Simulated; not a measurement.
Take Sn (space group I4_1/amd, No. 141; a = 5.947 Å, c = 3.212 Å) as the base.

Now apply this change: every Sn is replaced by C; the structure is relaxed again.

Computed with PBE (PAW, no spin-orbit coupling).

Give the band edges at the high-symmetry points of the new zone, measured from its valence-band maximum.


| point | valence edge (eV) | conduction edge (eV) |
|---|---|---|
| Γ | 0.00 | 5.58 |
| X | -6.28 | 4.76 |
| U | -5.35 | 5.67 |
| K | -5.35 | 5.67 |
| L | -2.80 | 8.45 |
| W | -8.29 | 10.60 |

The gap is 4.13 eV, indirect, Γ → Γ–X (71 % along).

No phonon test of stability was made. C (to Fd-3m) changed shape or symmetry markedly on relaxing and may have left the parent's structure type. k-point labels follow each cell's own Brillouin zone.
